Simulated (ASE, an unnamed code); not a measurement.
A thermal frame of NiAl (CsCl type), cell Al27Ni27, begun in the crystal structure [in the CHGNet run: it stayed crystalline; mean temperature 1385 K (target 1430 K); density 5.54 g/cm³, volume +6 % from the start crystal's; mean pressure -0.5 GPa against a target of 0], from MD with the machine-learned potential CHGNet 0.3.0 in ASE at 1430 K. Level of theory: r2SCAN (plane waves, PAW; the unnamed code).

```json
{
  "plane_wave_cutoff": "500 eV",
  "k-points": "one point, (1/4, 1/4, 1/4)",
  "Fermi-Dirac width": "0.123 eV",
  "spin": "not polarised; no spin-orbit coupling"
}
```

A check of the k-sampling: on the last frame of the same run a denser mesh moved the PBE forces by 0.032 eV/Å rms, the static pressure by -0.02 GPa and the free energy by 5 meV/atom.

```yaml
crystal:
  lattice:
    - [8.84934, 0.00000, 0.00000]
    - [0.00000, 8.84934, 0.00000]
    - [0.00000, 0.00000, 8.84934]
  atoms:
    - { symbol: Al, position: [0.16356, 0.09338, 0.17942] }
    - { symbol: Ni, position: [0.98429, 0.96341, 0.02854] }
    - { symbol: Al, position: [0.16876, 0.10695, 0.50644] }
    - { symbol: Ni, position: [0.98075, 0.97214, 0.33685] }
    - { symbol: Al, position: [0.15973, 0.09122, 0.88249] }
    - { symbol: Ni, position: [0.99421, 0.94540, 0.68859] }
    - { symbol: Al, position: [0.15544, 0.42952, 0.19613] }
    - { symbol: Ni, position: [0.01062, 0.27462, 0.02754] }
    - { symbol: Al, position: [0.12161, 0.47462, 0.51580] }
    - { symbol: Ni, position: [0.00304, 0.28615, 0.34752] }
    - { symbol: Al, position: [0.16218, 0.47229, 0.90398] }
    - { symbol: Ni, position: [0.97762, 0.28954, 0.72434] }
    - { symbol: Al, position: [0.16027, 0.79650, 0.17958] }
    - { symbol: Ni, position: [0.97215, 0.61214, 0.02348] }
    - { symbol: Al, position: [0.14704, 0.78472, 0.51812] }
    - { symbol: Ni, position: [0.98899, 0.62466, 0.34638] }
    - { symbol: Al, position: [0.13378, 0.77970, 0.89115] }
    - { symbol: Ni, position: [0.01811, 0.60422, 0.72618] }
    - { symbol: Al, position: [0.48307, 0.12113, 0.16058] }
    - { symbol: Ni, position: [0.36939, 0.91541, 0.01745] }
    - { symbol: Al, position: [0.51012, 0.11224, 0.53947] }
    - { symbol: Ni, position: [0.36197, 0.97687, 0.36143] }
    - { symbol: Al, position: [0.43741, 0.14505, 0.84222] }
    - { symbol: Ni, position: [0.31577, 0.93652, 0.69508] }
    - { symbol: Al, position: [0.49054, 0.48402, 0.22043] }
    - { symbol: Ni, position: [0.29927, 0.27222, 0.01655] }
    - { symbol: Al, position: [0.50952, 0.43814, 0.55585] }
    - { symbol: Ni, position: [0.30453, 0.33233, 0.40370] }
    - { symbol: Al, position: [0.45607, 0.49201, 0.87823] }
    - { symbol: Ni, position: [0.31872, 0.31991, 0.69561] }
    - { symbol: Al, position: [0.51080, 0.81544, 0.19770] }
    - { symbol: Ni, position: [0.34479, 0.64372, 0.06969] }
    - { symbol: Al, position: [0.51554, 0.80514, 0.51636] }
    - { symbol: Ni, position: [0.31551, 0.63908, 0.33517] }
    - { symbol: Al, position: [0.50452, 0.78028, 0.86730] }
    - { symbol: Ni, position: [0.32889, 0.64856, 0.66195] }
    - { symbol: Al, position: [0.81865, 0.14368, 0.19324] }
    - { symbol: Ni, position: [0.65328, 0.94101, 0.01601] }
    - { symbol: Al, position: [0.84986, 0.11382, 0.52246] }
    - { symbol: Ni, position: [0.69422, 0.95894, 0.35046] }
    - { symbol: Al, position: [0.77796, 0.16696, 0.91661] }
    - { symbol: Ni, position: [0.64531, 0.95972, 0.70286] }
    - { symbol: Al, position: [0.82130, 0.44328, 0.19565] }
    - { symbol: Ni, position: [0.60831, 0.31453, 0.03755] }
    - { symbol: Al, position: [0.80219, 0.45514, 0.54481] }
    - { symbol: Ni, position: [0.66474, 0.26683, 0.38941] }
    - { symbol: Al, position: [0.81391, 0.46351, 0.88845] }
    - { symbol: Ni, position: [0.65793, 0.28985, 0.72063] }
    - { symbol: Al, position: [0.80493, 0.78537, 0.21810] }
    - { symbol: Ni, position: [0.64750, 0.60161, 0.01961] }
    - { symbol: Al, position: [0.85844, 0.81135, 0.54325] }
    - { symbol: Ni, position: [0.69477, 0.64805, 0.40186] }
    - { symbol: Al, position: [0.82872, 0.79295, 0.87777] }
    - { symbol: Ni, position: [0.64291, 0.63234, 0.70038] }
```

Task: Give the forces on all atoms (eV/Å), the static pressure (no kinetic part).

Result: 
| atom | Fx Fy Fz |
|---|---|
| Al1 | 0.473 1.293 1.062 |
| Ni2 | -1.314 -0.180 0.445 |
| Al3 | -0.089 0.669 0.836 |
| Ni4 | 0.625 -0.781 0.107 |
| Al5 | -0.747 0.320 -1.669 |
| Ni6 | 1.442 1.221 1.575 |
| Al7 | 0.622 1.580 0.300 |
| Ni8 | -0.447 0.051 0.087 |
| Al9 | 0.755 -0.517 1.049 |
| Ni10 | -0.572 -0.453 0.655 |
| Al11 | 0.002 -0.433 -1.574 |
| Ni12 | 0.065 0.128 -0.200 |
| Al13 | -0.810 -0.208 1.293 |
| Ni14 | 0.011 0.522 1.708 |
| Al15 | 0.833 0.370 -0.174 |
| Ni16 | -0.150 0.209 -0.347 |
| Al17 | 1.649 0.478 -1.468 |
| Ni18 | -1.014 0.419 -0.470 |
| Al19 | 0.362 0.209 1.218 |
| Ni20 | -2.681 2.443 -0.136 |
| Al21 | -0.915 0.788 -0.171 |
| Ni22 | -0.687 -0.542 -0.176 |
| Al23 | 2.829 -1.200 0.089 |
| Ni24 | 0.130 0.201 -0.057 |
| Al25 | 0.700 -1.311 0.490 |
| Ni26 | 0.562 0.828 0.503 |
| Al27 | -0.816 1.212 -1.091 |
| Ni28 | 0.843 -0.985 -0.514 |
| Al29 | 0.491 -1.634 -1.040 |
| Ni30 | -1.121 0.273 0.016 |
| Al31 | 0.050 -1.622 1.472 |
| Ni32 | -0.572 -0.577 -1.517 |
| Al33 | -0.805 -0.466 0.543 |
| Ni34 | -0.425 0.043 2.034 |
| Al35 | -0.195 -0.114 -1.506 |
| Ni36 | -0.050 -0.947 0.516 |
| Al37 | 0.006 -0.728 0.565 |
| Ni38 | 0.917 0.834 0.410 |
| Al39 | -0.634 1.051 1.078 |
| Ni40 | -1.915 1.128 1.196 |
| Al41 | 1.286 -1.812 -1.973 |
| Ni42 | 0.911 0.003 0.843 |
| Al43 | -0.314 0.686 0.537 |
| Ni44 | -0.183 0.636 0.141 |
| Al45 | 1.704 -0.329 0.193 |
| Ni46 | -0.053 0.808 -0.771 |
| Al47 | 0.267 -0.954 -1.945 |
| Ni48 | -0.089 -0.236 -0.457 |
| Al49 | 2.053 -0.651 -2.544 |
| Ni50 | 0.273 1.358 1.179 |
| Al51 | -2.393 -1.835 -0.969 |
| Ni52 | -0.934 -0.804 -0.242 |
| Al53 | -0.491 -0.287 -0.961 |
| Ni54 | 0.556 -0.159 -0.168 |
static pressure (no kinetic part): -4.05 GPa
